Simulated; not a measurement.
# BaF2: thickness series

Take BaF2 in the fluorite structure (space group Fm-3m, No. 225) as the base.

```yaml
crystal:
  lattice:
    - [0.00000, 3.06871, 3.06871]
    - [3.06871, 0.00000, 3.06871]
    - [3.06871, 3.06871, 0.00000]
  atoms:
    - { symbol: Ba, position: [0.00000, 0.00000, 0.00000] }
    - { symbol: F, position: [0.25000, 0.25000, 0.25000] }
    - { symbol: F, position: [0.75000, 0.75000, 0.75000] }
```

Cartesian axes are those of the cell as printed.

Free-standing slabs (3 atom(s) a layer) normal to [111] with 15 Å of vacuum; in-plane cell held at bulk.

Calculations: plane-wave PAW DFT at the PBEsol level (unnamed code 420 eV), no SOC.

Candidates:
(a) 4 layers
(b) 3 layers
(c) 2 layers

For the base:

| Quantity | Value |
|---|---|
| Band gap | 6.83 eV |

**Question.** Order them by band gap, highest first.

**Answer.** (a) 4 layers (6.35 eV), (b) 3 layers (6.31 eV), (c) 2 layers (6.25 eV)

No phonon test of stability was made.
